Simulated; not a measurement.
The reference is La2O3 (space group P-3m1, No. 164; a = 3.906 Å, c = 6.040 Å).

Levels (PAW): PBEsol (420 eV, no spin-orbit coupling); HSE06 (420 eV, no SOC).

Its gap is 3.77 eV with PBEsol and 5.30 eV with HSE06.

One thing is altered: full substitution O → Se; the structure is relaxed again.

With PBEsol the gap becomes 1.68 eV.

**Question.** If the HSE06 correction stayed the same, what would the HSE06 gap be, and what does the HSE06 run give?

**Answer.** A rigid correction of +1.53 eV gives 3.21 eV. The HSE06 run gives 2.42 eV, so the correction itself changes by -0.79 eV.

Single points use the geometry relaxed with PBEsol. HSE06 gaps are upper bounds (no full band path). Stability against distortions was not tested. As relaxed here, La2Se3 is a hypothetical phase, not in the database extracts checked.
